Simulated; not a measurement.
We consider AuI (P4₂/ncm, No. 138), described by PBEsol (PAW).

Numerical settings: plane-wave cutoff 500 eV, 10×10×4 k mesh (along the axes of the cell as run), gaussian smearing 0.02 eV, scalar-relativistic PAW data made under PBE.

Cell (relaxed at this level):

```cif
data_Au4I4
_chemical_formula_sum 'Au4 I4'
_space_group_name_H-M_alt 'P 1'
_space_group_IT_number 1
_cell_length_a 4.20581
_cell_length_b 4.20581
_cell_length_c 14.17569
_cell_angle_alpha 90.000
_cell_angle_beta 90.000
_cell_angle_gamma 90.000
loop_
_space_group_symop_operation_xyz
  'x, y, z'
loop_
_atom_site_label
_atom_site_type_symbol
_atom_site_fract_x
_atom_site_fract_y
_atom_site_fract_z
_atom_site_occupancy
Au1 Au 0.75000 0.25000 0.75000 1
Au2 Au 0.25000 0.25000 0.25000 1
Au3 Au 0.25000 0.75000 0.75000 1
Au4 Au 0.75000 0.75000 0.25000 1
I1 I 0.00000 0.50000 0.59775 1
I2 I 0.00000 0.50000 0.09775 1
I3 I 0.50000 0.00000 0.40225 1
I4 I 0.50000 0.00000 0.90225 1
```

Question: Give the computed band gap.

Answer: 
band gap: 1.24 eV (on the SCF k mesh)

Spin–orbit coupling is not included; with these elements it can move the gap by several tenths of an eV or more.

Computed values are for the static lattice.

Computing time: around 11 core-minutes (rough).
